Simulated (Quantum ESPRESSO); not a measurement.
A self-consistent single point of CsI (Pm-3m, 2 atoms in the cell) with Quantum ESPRESSO.

Computed with PBE, GBRV 1.5 ultrasoft (PBE) pseudopotentials (plane waves; Quantum ESPRESSO).

```
CsI
1.0
    4.59243     0.00000     0.00000
    0.00000     4.59243     0.00000
    0.00000     0.00000     4.59243
Cs I
1 1
Direct
  0.00000   0.00000   0.00000
  0.50000   0.50000   0.50000
```

Reference input (self-consistent single point, DFT, PBEsol, plane waves, GBRV 1.5 ultrasoft (PBESOL) pseudopotentials): ecutwfc = 40 Ry; ecutrho = 200 Ry; occupations = fixed; potentials = {Cs: cs_pbesol_v1.uspp.F.UPF, I: i_pbesol_v1.uspp.F.UPF}; K_POINTS = automatic 7 7 7 0 0 0; nbnd = 12; conv_thr = 1e-11 Ry; mixing_beta = 0.7. This run's input differs from it in these lines:

```diff
@@ -23,4 +23,4 @@
 ATOMIC_SPECIES
-Cs   132.9055  cs_pbesol_v1.uspp.F.UPF
-I    126.9045  i_pbesol_v1.uspp.F.UPF
+Cs   132.9055  cs_pbe_v1.uspp.F.UPF
+I    126.9045  i_pbe_v1.uspp.F.UPF
 ATOMIC_POSITIONS crystal
@@ -29,3 +29,3 @@
 K_POINTS automatic
-7 7 7  0 0 0
+5 5 5  0 0 0
```

The program printed (abridged):

```
     Self-consistent Calculation

     iteration #  1     ecut=    40.00 Ry     beta= 0.70

     Threshold (ethr) on eigenvalues was too large:
     Diagonalizing with lowered threshold

     total energy              =    -128.93235872 Ry
     estimated scf accuracy    <       0.03121352 Ry

     iteration #  2     ecut=    40.00 Ry     beta= 0.70

     total energy              =    -128.94141917 Ry
     estimated scf accuracy    <       0.00555002 Ry

     iteration #  3     ecut=    40.00 Ry     beta= 0.70

     total energy              =    -128.94254010 Ry
     estimated scf accuracy    <       0.00015326 Ry

   [... 5 blocks of this kind left out ...]

     iteration #  9     ecut=    40.00 Ry     beta= 0.70

     total energy              =    -128.94257643 Ry
     estimated scf accuracy    <          1.7E-11 Ry

     iteration # 10     ecut=    40.00 Ry     beta= 0.70
     End of self-consistent calculation

     highest occupied, lowest unoccupied level (ev):     2.9486    6.8238

!    total energy              =    -128.94257643 Ry
     estimated scf accuracy    <          3.3E-12 Ry

     convergence has been achieved in  10 iterations

     Forces acting on atoms (cartesian axes, Ry/au):

     atom    1 type  1   force =     0.00000000    0.00000000    0.00000000
     atom    2 type  2   force =     0.00000000    0.00000000    0.00000000

     Total force =     0.000000     Total SCF correction =     0.000000

          total   stress  (Ry/bohr**3)                   (kbar)     P=        5.19
   0.00003527   0.00000000   0.00000000            5.19        0.00        0.00
   0.00000000   0.00003527   0.00000000            0.00        5.19        0.00
   0.00000000   0.00000000   0.00003527            0.00        0.00        5.19

   JOB DONE.
```

The run converged in 10 iterations. Against the reference run the pressure goes from -0.64 to 0.52 GPa and the gap on the mesh goes from 3.686 to 3.875 eV.

The starting cell comes from a database of computed structures (which also holds hypothetical and non-ambient phases and stackings), without a prior relaxation at this level. Its lattice was rescaled by a random factor within 2.5 % of one. Spin-orbit coupling is off.
